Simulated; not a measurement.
Consider the surface energy of the TiO2(110) slab, the mean of its two faces. Reaction: 6 TiO2 (rutile) → cell A.

Cell A: a slab of TiO2 (rutile, P4₂/mnm) cut along (110), 18 atoms, rectangular cell of 2.96 × 6.57 Å (19.5 Å²), symmetry Pmmm, 9.0 Å thick under 16 Å of vacuum, in-plane vectors held at the crystal's; planes from bottom to top: (O | Ti2O2 | O) × 3; all atoms within 0.5 Å of the crystal's sites, so no reconstruction; spin state with PBE: run without spin, k-point mesh 10×5×1.
```
CELL_PARAMETERS angstrom
      2.96367     0.00000     0.00000
      0.00000     6.56698     0.00000
      0.00000     0.00000    25.12862
ATOMIC_POSITIONS crystal
  Ti 0.00000 0.50000 0.37472
  Ti 0.50000 0.00000 0.36414
  O  0.00000 0.00000 0.42257
  O  0.50000 0.31487 0.36252
  O  0.00000 0.00000 0.32101
  O  0.50000 0.68513 0.36252
  Ti 0.00000 0.00000 0.50000
  Ti 0.50000 0.50000 0.50000
  O  0.00000 0.50000 0.55159
  O  0.50000 0.79525 0.50000
  O  0.00000 0.50000 0.44841
  O  0.50000 0.20475 0.50000
  Ti 0.00000 0.50000 0.62528
  Ti 0.50000 0.00000 0.63586
  O  0.00000 0.00000 0.67899
  O  0.50000 0.31487 0.63748
  O  0.00000 0.00000 0.57743
  O  0.50000 0.68513 0.63748
```

Reference: TiO2 (rutile, P4₂/mnm), 6 atoms in the cell, a perfect crystal on lattice vectors that match the other cells'; spin state with PBE: run without spin, k-point mesh 10×5×9 on the run's own vectors.

Plane-wave PAW calculations with the program, its PAW set soft_1, cutoff 420 eV, 500 eV for r2SCAN. The structures are at rest with PBE, within the held lattices; other levels are single points on them. HSE06 runs on coarser k-point meshes, mended by the PBE difference between the two meshes. Neutral cells; Fermi-Dirac smearing of at most 0.05 eV in the solids, energies taken to zero width. The lattices are those relaxed with PBE, so at other levels the solids can be strained, which adds to the spread. A dispersion term (D3(BJ), or D4 for r2SCAN) was computed beside these levels and is taken off wherever the name lacks it. No zero-point or thermal terms. No structure search was made; lower ones may exist. Values are for this slab of three O–Ti2O2–O layers: the surface energy of TiO2(110) swings between odd and even numbers of layers, so it is not the thick-slab limit.

Question: Give the value at the level r2SCAN.

Answer: 0.94 J/m², for 6 TiO2 (rutile) → cell A.

Question: Give the value at the level HSE06 and say how far it parts from r2SCAN.

Answer: 
```csv
Level,value (J/m²),less r2SCAN
HSE06,0.83,-0.11
```

HSE06 (0.83) lies 0.11 J/m² below r2SCAN (0.94).
